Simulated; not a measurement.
**HgTe: energy against volume**

HgTe (zinc blende, F-43m, 35.494 Å³/atom at rest, cube axes along x, y and z) under an equal strain ε along all three axes. r2SCAN in a plane-wave DFT program (PAW, default set), 500 eV, 12×12×12 Γ-centred mesh, Fermi-Dirac smearing 0.05 eV; ions are relaxed within the symmetry of each cell.

Here V stands for volume and E for E less E0.

| volume (Å³/atom) | E less E0 (meV/atom) | pressure (GPa) |
|---|---|---|
| 33.407 | 17.36 | 2.84 |
| 33.921 | 9.56 | 2.04 |
| 34.440 | 4.16 | 1.31 |
| 34.965 | 1.02 | 0.63 |
| 35.494 | 0.00 | 0.00 |
| 36.029 | 0.98 | -0.58 |
| 36.570 | 3.84 | -1.11 |
| 37.116 | 8.46 | -1.60 |
| 37.667 | 14.75 | -2.05 |
| 38.786 | ? | ? |

**Question.** Fit E against V with the third-order Birch-Murnaghan form, a cubic in V^(-2/3), and predict the withheld value at V = 38.786.

**Answer.** With u = V^(-2/3) - 0.0926, the rows have u = 0.0038070, 0.0028306, 0.0018694, 0.0009214, -0.0000102, -0.0009290, -0.0018354, -0.0027277, -0.0036063. Least squares gives E = 0.000 + 24.4·u + 1165299·u² + 6829767·u³. Residuals (row less fit): 0.001, -0.001, -0.003, 0.003, 0.000, 0.002, 0.001, -0.005, 0.003; standard error 0.003 (degrees of freedom: 5). Its minimum lies at u = -0.0000105, so V0 = (0.0925895)^(-3/2) = 35.49. There d²E/du² = 2330000 and d³E/du³ = 4.098e7, so B0 = (4/9) × 35.49^(-7/3) × 2330000 × 0.160218 = 40.1 GPa (the last factor turns the table's units into GPa). At the withheld row, u = -0.0053263, so E = 0.000 + 24.4 × (-0.0053263) + 1165299 × (-0.0053263)² + 6829767 × (-0.0053263)³ = 31.897 meV/atom. The calculation gives 31.88 meV/atom, 0.017 meV/atom below the prediction (0.1 % of the range of E in the table). The row lies outside the fitted rows, so this is an extrapolation. The fitted rows scatter only by rounding.

This level, run without spin-orbit coupling, leaves no gap over 0.05 eV at any of the table's volumes (linear strains of -2 % to 3 %), where the mesh may be coarse. Other structures, which can take over under pressure, weren't tried. Rows are the converged runs of the series near zero and its far end; series whose fitted rows scatter by over a few per cent of the range, as at a crossing or softening among them, aren't shown in this form.
